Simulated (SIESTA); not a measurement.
Short convergence ladders for Ru (P-3m1, 2 atoms in the cell)

```xyz
2
Lattice="1.3509 -2.3399 0.0000 1.3509 2.3399 0.0000 0.0000 0.0000 4.2672" Properties=species:S:1:pos:R:3 pbc="T T T"
Ru     1.3509     0.7800     1.1168
Ru     1.3509    -0.7800     3.2004
```

Base method: GGA PBE, numerical atomic orbitals DZP, PseudoDojo PBE standard norm-conserving potentials (rewritten from UPF to PSML) in SIESTA 5.4.2.

Base settings: XC.functional = GGA; XC.authors = PBE; potentials = PseudoDojo PBE standard; PAO.BasisSize = DZP; PAO.EnergyShift = 0.01 Ry; MeshCutoff = 350 Ry; kgrid.MonkhorstPack = 5 5 3; OccupationFunction = FD; ElectronicTemperature = 1160.45 K; MaxSCFIterations = 150.

**The cutoff for the base's potential file**

The second cell is the first with its lattice scaled by 0.98.

The k-mesh stays at the base's, so the ladder's end is converged at best in this setting alone.

Only quantities that move along the ladder and can be compared are tabulated.

| MeshCutoff | free energy less the last step's (meV/atom) | energy of the compressed cell less the first (meV/atom) | pressure (GPa) | largest difference of a force vector from the last step's (eV/Å) |
|---|---|---|---|---|
| 158 Ry (164 Ry used) | -9.24 | 93.56 | 7.28 | 0.020 |
| 245 Ry (291 Ry used) | -1.67 | 92.82 | 6.87 | 0.004 |
| 298 Ry (350 Ry used) | -0.53 | 92.01 | 7.16 | 0.013 |
| 525 Ry (546 Ry used) | -0.16 | 93.00 | 7.28 | 0.003 |
| 700 Ry (787 Ry used) | 0.00 | 93.17 | 7.38 | 0.000 |

Coarsest MeshCutoff that holds the free energy within 2 meV/atom of the last step, with all finer ones: 245 Ry (291 Ry used); the step before is off by 9.2 meV/atom.

Coarsest MeshCutoff that holds the forces within 0.01 eV/Å of the last step, with all finer ones: 525 Ry (546 Ry used); the step before is off by 0.013 eV/Å.

Coarsest MeshCutoff that holds the energy of the compressed cell less the first within 1 meV/atom of the last step, with all finer ones: 525 Ry (546 Ry used); the step before is off by 1.2 meV/atom.

**The cutoff for other potential files**

Level: DFT, GGA PBE, numerical atomic orbitals DZP, PseudoDojo PBE stringent norm-conserving potentials (rewritten from UPF to PSML).

In this ladder: pseudopotentials = PseudoDojo PBE stringent. At every shared cutoff the results equal those of the standard set, so for Ru the two sets hold in effect the same potential, and this ladder only adds steps in between.

The second cell is the first with its lattice scaled by 0.98.

The k-mesh stays at the base's, so the ladder's end is converged at best in this setting alone.

Only quantities that move along the ladder and can be compared are tabulated.

| MeshCutoff | free energy less the last step's (meV/atom) | energy of the compressed cell less the first (meV/atom) | pressure (GPa) | largest difference of a force vector from the last step's (eV/Å) |
|---|---|---|---|---|
| 158 Ry (164 Ry used) | -9.24 | 93.56 | 7.28 | 0.020 |
| 193 Ry (197 Ry used) | -5.30 | 94.09 | 7.76 | 0.007 |
| 245 Ry (291 Ry used) | -1.67 | 92.82 | 6.87 | 0.004 |
| 298 Ry (350 Ry used) | -0.53 | 92.01 | 7.16 | 0.013 |
| 350 Ry (379 Ry used) | -0.51 | 92.97 | 7.13 | 0.004 |
| 420 Ry (443 Ry used) | -0.48 | 93.09 | 7.20 | 0.005 |
| 525 Ry (546 Ry used) | -0.16 | 93.00 | 7.28 | 0.003 |
| 700 Ry (787 Ry used) | 0.00 | 93.17 | 7.38 | 0.000 |

Coarsest MeshCutoff that holds the free energy within 2 meV/atom of the last step, with all finer ones: 245 Ry (291 Ry used); the step before is off by 5.3 meV/atom.

Coarsest MeshCutoff that holds the energy of the compressed cell less the first within 0.5 meV/atom of the last step, with all finer ones: 350 Ry (379 Ry used); the step before is off by 1.2 meV/atom.

State of the pressure at the end of the ladder: still drifting one way, by 0.18 GPa over the last two steps, so the last step is no safe reference.

**The setting basis size**

Level: DFT, GGA PBE, numerical atomic orbitals from SZ to TZDP, PseudoDojo PBE standard norm-conserving potentials (rewritten from UPF to PSML).

Moved along: PAO.BasisSize.

The second cell is the first with its lattice scaled by 0.98.

The k-mesh stays at the base's, so the ladder's end is converged at best in this setting alone.

The sets are ordered by size and need not be nested.

Only quantities that move along the ladder and can be compared are tabulated.

```tsv
basis (functions)	energy of the compressed cell less the first (meV/atom)	pressure (GPa)	largest difference of a force vector from the last step's (eV/Å)
SZ (20)	102.68	8.37	0.083
SZP (26)	134.12	13.92	0.103
DZ (32)	25.48	-6.15	0.106
DZP (38)	92.97	7.13	0.051
TZP (50)	90.33	6.46	0.024
TZDP (56)	90.38	6.59	0.000
```

Coarsest basis (functions) that holds the forces within 0.02 eV/Å: not settled: the last two steps still differ by 0.024 eV/Å, over half the tolerance, so the ladder does not show it.

Coarsest basis (functions) that holds the pressure within 1 GPa of the last step, with all finer ones: DZP (38); the step before is off by 13 GPa.

Coarsest basis (functions) that holds the energy of the compressed cell less the first within 2 meV/atom of the last step, with all finer ones: TZP (50); the step before is off by 2.6 meV/atom.

On the base run: the starting cell has typed, rounded lattice constants, without a prior relaxation at this level. Its lattice was rescaled by up to half a per cent. One atom was moved a little off its site on purpose. Spin polarisation is off. Values carry the incompleteness of an atom-centred basis. In the base run, with a pressure of about 7 GPa the cell is away from its equilibrium volume at this level. Without a gap this k-mesh is coarse (it stands for a supercell whose shortest vector is 13 Å).
